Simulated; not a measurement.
How the bulk modulus of cubic perovskite CsPbI3 (cubic high-temperature phase) moves with the method

No measured value is used here.

```csv
level (code),value (GPa),cell (Å³/atom)
LDA,20.5,46.34
PBE,14.8,52.36
PBE+SOC,14.4,52.31
PBEsol,17.4,48.77
PBEsol+SOC,16.9,48.58
r²SCAN,16.7,50.93
r²SCAN+SOC,16.4,50.80
HSE06,15.8,51.55
```

Density-functional levels without +SOC have no spin–orbit coupling. LDA, PBE, PBE+SOC, PBEsol, PBEsol+SOC, r²SCAN, r²SCAN+SOC, HSE06: the relaxation could not lower the start's symmetry, so the cell can be a saddle point above a distorted one. Each level is taken at its own relaxed cell. Cutoffs and k meshes differ between the levels. The program's density-functional and Hartree–Fock values are scalar-relativistic unless marked +SOC, with PAW data made under PBE.

The program is a code for electronic structure.
